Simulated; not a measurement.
Consider W in the bcc (W type) structure (space group Im-3m, No. 229; a = 3.184 Å; relaxed with 0.1 eV smearing). Axes: x, y, z lie along the cube axes.

The values are results of PBE (plane waves to 420 eV, PAW, scalar-relativistic without spin-orbit coupling), not measurements.

Strains are applied to the cell and any free atomic positions relax.

One change was made to it. Results:

The shortest interatomic distance drops by 0.0227 Å, from 2.757 Å to 2.735 Å; the energy goes up by 7.8 meV/atom.

Task: Which of these changes matches the shifts?
A) uniaxial strain ε_zz = +5.38 %
B) tensor shear ε_xz = +2.32 %
C) strain tensor (xx, yy, zz, yz, xz, xy) = (+1.04, −0.25, −1.16, −0.41, +0.95, −0.52) %

Result: C, strain tensor (xx, yy, zz, yz, xz, xy) = (+1.04, −0.25, −1.16, −0.41, +0.95, −0.52) %. For comparison, the energy relative to the base in the other runs: uniaxial strain ε_zz = +5.38 % gives +66 meV/atom; tensor shear ε_xz = +2.32 % gives +15 meV/atom.

Stability against distortions was not tested. The final runs are not spin-polarised.

The program is an electronic-structure code.
